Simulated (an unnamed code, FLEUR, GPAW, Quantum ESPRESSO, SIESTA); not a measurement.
**One structure in several programs: a (001) slab of ZrB2 (cut from a parent of space group no. 191; 6 atoms in the cell)**

Self-consistent single point.

```
ZrB2
1.0
    3.17000     0.00000     0.00000
   -1.58500     2.74530     0.00000
    0.00000     0.00000    17.29500
Zr B
2 4
Direct
  0.00000   0.00000   0.44897
  0.00000   0.00000   0.65308
  0.66667   0.33333   0.34692
  0.33333   0.66667   0.34692
  0.66667   0.33333   0.55103
  0.33333   0.66667   0.55103
```

All programs got the same cell, k-point mesh and kind of occupations (in the unnamed code's words: kpoints.mp_grid.grid = 10 10 1; scf.occupations.method = fermi_dirac; scf.occupations.width = 0.0073 Ry); potentials, basis and cutoffs are each program's usual ones.

| code | model | largest force (eV/Å) | k-points | cutoff |
|---|---|---|---|---|
| Quantum ESPRESSO | PBE, PseudoDojo standard norm-conserving (PBE) pseudopotentials | 0.978 | 14 | 80 Ry |
| FLEUR | PBE, all-electron FLAPW (FLEUR, film geometry), scalar-relativistic valence | 0.982 | 14 | Kmax 3.9 1/bohr |
| SIESTA | GGA PBE, numerical atomic orbitals DZP, PseudoDojo PBE standard norm-conserving potentials (rewritten from UPF to PSML) | 0.951 | 56 | grid 400 Ry |
| GPAW | PBE, GPAW PAW datasets PBE (gpaw-data 1.0.1) | 0.975 | 14 | 900 eV |
| unnamed code | PBE, default PAW files | 0.975 | 14 | 30.9 Ry |

Size of the force on each atom (eV/Å): Sizes of forces hide their directions.

```json
[
 {"code": "Quantum ESPRESSO", "Zr1": "0.978", "Zr2": "0.602", "B3": "0.443", "B4": "0.443", "B5": "0.347", "B6": "0.347"},
 {"code": "FLEUR", "Zr1": "0.982", "Zr2": "0.628", "B3": "0.451", "B4": "0.451", "B5": "0.345", "B6": "0.345"},
 {"code": "SIESTA", "Zr1": "0.951", "Zr2": "0.631", "B3": "0.464", "B4": "0.464", "B5": "0.326", "B6": "0.326"},
 {"code": "GPAW", "Zr1": "0.975", "Zr2": "0.660", "B3": "0.468", "B4": "0.468", "B5": "0.347", "B6": "0.347"},
 {"code": "unnamed code", "Zr1": "0.975", "Zr2": "0.614", "B3": "0.446", "B4": "0.446", "B5": "0.348", "B6": "0.348"}
]
```

The spread over the programs that give each value: largest force within 0.031 eV/Å.

The starting cell has typed, rounded lattice constants, without a prior relaxation at this level. The slab is cut from that crystal, and its faces are unrelaxed. On the unnamed code's run: Spin polarisation is off, though cut faces can carry moments; the slab shows no gap. The two faces of this cut differ, and no dipole correction was used. FLEUR's film geometry has no periodic images across the vacuum, so it lacks the artificial field that such images put on a slab with a dipole.

Why do the programs differ, and what cannot be compared?

Differences of this kind can come from the potentials, where these differ, from what each basis and cutoff leave unconverged, and, between FLEUR's isolated film and the periodic cells, from the field of the slab's images. The zero of total energies and Fermi levels follows the potentials and each program's conventions, so they are not compared here. SIESTA uses small atom-centred bases, whose incompleteness enters pressures, forces and empty levels differently from a plane-wave cutoff. FLEUR treats all electrons, but the usual bases taken here (sphere radii, linearisation, local orbitals, empty states) were not tested for convergence, so the values are no reference for the others. The unnamed code's smearing width was typed in Ry to four decimals, so it matches the others to within one per cent. The programs reduce the same mesh by symmetry to different extents, which changes the work and not the result.

Left out of this page: ABINIT (with a known weakness of the program).

The unnamed code is a program for electronic structure.

Keys are those of the unnamed code.
